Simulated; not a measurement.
MoSe2, thickness series

Start from MoSe$_{2}$ in the 2H-MoS2 type structure (space group P6_3/mmc, No. 194; a = 3.2771 Å, c = 12.7318 Å; layered, stacked along the Cartesian z axis).

Free-standing slabs (3 atom(s) a layer) normal to the stacking axis with 15 Å of vacuum; in-plane cell relaxed.

All numbers come from PBE-D3(BJ)/PAW, no SOC.

```csv
number of layers,band gap (eV)
1,1.55
2,?
3,0.92
4,0.85
```

Problem. Fit E_g(N) = E_bulk + A N^(−s) with E_bulk = 0.74 eV, fitted as a line in log–log form to the rows shown and predict the withheld row.

Solution. Least squares on the printed values gives A = 0.82 eV, s = 1.42 (largest residual 0.01 eV); this predicts 1.05 eV, and the run gives 1.10 eV, 0.05 higher.

No phonon test of stability was made.
